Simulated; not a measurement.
# YN: response to strain

The parent structure is YN in the rock salt structure (space group Fm-3m, No. 225; a = 4.906 Å). Axes: x, y, z lie along the cube axes.

Strains are applied to the cell and any free atomic positions relax; under biaxial strain the out-of-plane vector relaxes too.

All numbers come from PBE (PAW; 420 eV plane waves; no SOC).

Candidates:
(a) biaxial strain −2.50 %, plane normal [001], relaxed out of plane
(b) biaxial strain −0.50 %, plane normal [001], relaxed out of plane
(c) biaxial strain −1.50 %, plane normal [001], relaxed out of plane

Q: Order them by out-of-plane strain, lowest first.

A: (b) biaxial strain −0.50 %, plane normal [001], relaxed out of plane (+0.26 %), (c) biaxial strain −1.50 %, plane normal [001], relaxed out of plane (+0.81 %), (a) biaxial strain −2.50 %, plane normal [001], relaxed out of plane (+1.38 %)

Stability against distortions was not tested.
